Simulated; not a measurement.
Consider CaS in the rock salt structure (space group Fm-3m, No. 225).

```yaml
crystal:
  lattice:
    - [0.00000, 2.81660, 2.81660]
    - [2.81660, 0.00000, 2.81660]
    - [2.81660, 2.81660, 0.00000]
  atoms:
    - { symbol: Ca, position: [0.00000, 0.00000, 0.00000] }
    - { symbol: S, position: [0.50000, 0.50000, 0.50000] }
```

Cartesian axes are those of the cell as printed.

Method: PBEsol, spin-orbit coupling left out.

Before the change:

| Quantity | Result |
|---|---|
| Volume per atom | 22.34 Å³ |
| Band gap | 2.16 eV |

One thing is altered: tensile biaxial strain of 2.00 % in the plane normal to [001], as in epitaxy on a mismatched substrate; the out-of-plane cell vector and the atoms relax.

Task: Predict the new volume per atom, hole mass, in-plane stress and band gap.

Result: The volume per atom grows by 0.751 Å³ (22.34 Å³ → 23.10 Å³); the hole mass amounts to 0.22 mₑ out of plane, 1.2 mₑ in plane (at Γ); the mean in-plane stress (compression positive) is -2.7 GPa; the band gap grows by 0.06 eV (2.16 eV → 2.22 eV).

Masses are band curvatures over ±0.01 Å⁻¹ around the edge. No phonon test of stability was made.
